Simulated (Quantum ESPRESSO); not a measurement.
Quantum ESPRESSO is run on EuSi2 (P6/mmm, 3 atoms in the cell), and the run fails. The aim is a zone-centre phonon calculation with DFT, LDA (PZ), plane waves, SSSP 1.1.2 efficiency (PBE) pseudopotentials.

The self-consistent step had converged with these keywords: prefix = pwscf; ecutwfc = 50 Ry; ecutrho = 400 Ry; occupations = smearing; smearing = mp; degauss = 0.0073499 Ry; nspin = 2; input_dft = pz; potentials = {Si: Si.pbe-n-rrkjus_psl.1.0.0.UPF, Eu: Eu.GGA-PBE-paw-v1.0.UPF}; K_POINTS = automatic 9 9 8 0 0 0. The next shown step is ph.x.

Input:

```fortran
phonons at the zone centre
&INPUTPH
    prefix = 'pwscf'
    outdir = './tmp'
    tr2_ph = 1.0d-14
    fildyn = 'dyn.G'
    niter_ph = 3
/
0.0 0.0 0.0
```

Output, abridged:

```
     Representation #   1 mode #   1

     Self-consistent Calculation

      iter #   1   av.it.:   5.7
      thresh= 1.000E-02 alpha_mix =  0.700 |ddv_scf|^2 =  1.217E-08

      iter #   2   av.it.:  16.3
      thresh= 1.103E-05 alpha_mix =  0.700 |ddv_scf|^2 =  9.839E-10

      iter #   3   av.it.:  16.4
      thresh= 3.137E-06 alpha_mix =  0.700 |ddv_scf|^2 =  3.982E-12
     End of self-consistent calculation

     No convergence has been achieved
   JOB DONE.
STOP 1
```

Task: Diagnose the run.

Result: The fault is an iteration limit that is too low. The loop is cut before its threshold is met, so whatever is printed at the end is not self-consistent. To fix it, raise the limit, or leave it to the default. The run ended unconverged in one of its stages.

On the sound input: the starting cell comes from a database of published, mostly measured structures (it also holds non-ambient and calculated ones), without a prior relaxation at this level. Its lattice was rescaled by a random factor within 2.5 % of one. With one magnetic atom in the cell only a parallel order is possible. With U or open f shells several self-consistent states can exist. The f electrons are in the valence without U or exact exchange, which can misplace them near the Fermi level. Spin-orbit terms, which matter for f shells, are left out. With a pressure of about -5 GPa the cell is away from its equilibrium volume at this level.
